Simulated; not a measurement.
The parent structure is TiAl (space group P4/mmm, No. 123; a = 2.7963 Å, c = 4.0381 Å; relaxed with 0.1 eV smearing). Axes: x, y, z lie along a, b, c of the conventional cell.

The values are results of PBEsol, no SOC, not measurements.

For the base:

The shortest interatomic distance is 2.796 Å.

One thing is altered: uniaxial strain ε_zz = +3.00 %, all other strain components held at zero; the atoms relax in the strained cell.

Predict the new energy relative to the base.

The energy goes up by 7.6 meV/atom.

What does the calculation give for the stress after the change?

The stress (xx, yy, zz, yz, xz, xy; compression positive) amounts to (-2.5, -2.5, -5.0, 0.0, 0.0, 0.0) GPa.

Whether these cells are dynamically stable was not tested. The final runs are not spin-polarised.
